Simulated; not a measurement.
A set of related cells and their work function (top / bottom face where they differ).

Cell A: a slab of Al (fcc, Fm-3m) cut along (111), 5 atoms, hexagonal cell of 2.86 Å (7.1 Å²), symmetry P-3m1, 9.4 Å thick under 16 Å of vacuum, in-plane vectors held at the crystal's; planes from bottom to top: Al × 5; all atoms within 0.5 Å of the crystal's sites, so no reconstruction; spin state with PBE: run without spin, k-point mesh 18×18×1.
```xyz
5
Lattice="2.8575 0.0000 0.0000 1.4287 2.4747 0.0000 0.0000 0.0000 25.3325" Properties=species:S:1:pos:R:3 pbc="T T T"
Al     2.8575     1.6498     7.9620
Al     0.0000     0.0000    10.3304
Al     1.4287     0.8249    12.6663
Al     2.8575     1.6498    15.0022
Al     0.0000     0.0000    17.3706
```

Cell B: a slab of Al (fcc, Fm-3m) cut along (111), 10 atoms, hexagonal cell of 2.86 Å (7.1 Å²), symmetry P-3m1, 21.0 Å thick under 16 Å of vacuum, in-plane vectors held at the crystal's; planes from bottom to top: Al × 10; all atoms within 0.5 Å of the crystal's sites, so no reconstruction; spin state with PBE: run without spin, k-point mesh 18×18×1.
```yaml
crystal:
  lattice:
    - [2.85750, 0.00000, 0.00000]
    - [1.42875, 2.47466, 0.00000]
    - [0.00000, 0.00000, 36.99823]
  atoms:
    - { symbol: Al, position: [0.00000, 0.00000, 0.21652] }
    - { symbol: Al, position: [0.33333, 0.33333, 0.28012] }
    - { symbol: Al, position: [0.66667, 0.66667, 0.34274] }
    - { symbol: Al, position: [0.00000, 0.00000, 0.40578] }
    - { symbol: Al, position: [0.33333, 0.33333, 0.46869] }
    - { symbol: Al, position: [0.66667, 0.66667, 0.53131] }
    - { symbol: Al, position: [0.00000, 0.00000, 0.59422] }
    - { symbol: Al, position: [0.33333, 0.33333, 0.65726] }
    - { symbol: Al, position: [0.66667, 0.66667, 0.71988] }
    - { symbol: Al, position: [0.00000, 0.00000, 0.78348] }
```

Cell C: a slab of Al (fcc, Fm-3m) cut along (111), 20 atoms, hexagonal cell of 2.86 Å (7.1 Å²), symmetry P-3m1, 44.3 Å thick under 16 Å of vacuum, in-plane vectors held at the crystal's; planes from bottom to top: Al × 20; all atoms within 0.5 Å of the crystal's sites, so no reconstruction; spin state with PBE: run without spin, k-point mesh 18×18×1.
```yaml
crystal:
  lattice:
    - [2.85750, 0.00000, 0.00000]
    - [1.42875, 2.47466, 0.00000]
    - [0.00000, 0.00000, 60.32959]
  atoms:
    - { symbol: Al, position: [0.66667, 0.66667, 0.13279] }
    - { symbol: Al, position: [0.00000, 0.00000, 0.17186] }
    - { symbol: Al, position: [0.33333, 0.33333, 0.21034] }
    - { symbol: Al, position: [0.66667, 0.66667, 0.24907] }
    - { symbol: Al, position: [0.00000, 0.00000, 0.28773] }
    - { symbol: Al, position: [0.33333, 0.33333, 0.32628] }
    - { symbol: Al, position: [0.66667, 0.66667, 0.36487] }
    - { symbol: Al, position: [0.00000, 0.00000, 0.40346] }
    - { symbol: Al, position: [0.33333, 0.33333, 0.44204] }
    - { symbol: Al, position: [0.66667, 0.66667, 0.48069] }
    - { symbol: Al, position: [0.00000, 0.00000, 0.51931] }
    - { symbol: Al, position: [0.33333, 0.33333, 0.55796] }
    - { symbol: Al, position: [0.66667, 0.66667, 0.59654] }
    - { symbol: Al, position: [0.00000, 0.00000, 0.63513] }
    - { symbol: Al, position: [0.33333, 0.33333, 0.67372] }
    - { symbol: Al, position: [0.66667, 0.66667, 0.71227] }
    - { symbol: Al, position: [0.00000, 0.00000, 0.75093] }
    - { symbol: Al, position: [0.33333, 0.33333, 0.78966] }
    - { symbol: Al, position: [0.66667, 0.66667, 0.82814] }
    - { symbol: Al, position: [0.00000, 0.00000, 0.86721] }
```

Computed with an electronic-structure code (plane waves, PAW), the program's default PAW set, cutoff 420 eV. The structures are at rest with PBE, within the held lattices. Neutral cells; Fermi-Dirac smearing of at most 0.10 eV in the solids, energies taken to zero width. Larger cells are relaxed from a start prepared with the learned potential CHGNet till forces fall under 0.03 eV/Å, which some starts already meet. No structure search was made; lower ones may exist. No correction for cell size. A dispersion term ran beside these levels; it doesn't touch the electrons. Vacuum level less Fermi level; the slabs are metallic.

Q: Predict the work function (top / bottom face where they differ) (eV) of each cell with PBE.

A: 
```csv
system,PBE
A,4.10
B,4.03
C,4.05
```

With PBE the top face's value is lowest for B and highest for A.

The program is an electronic-structure code.
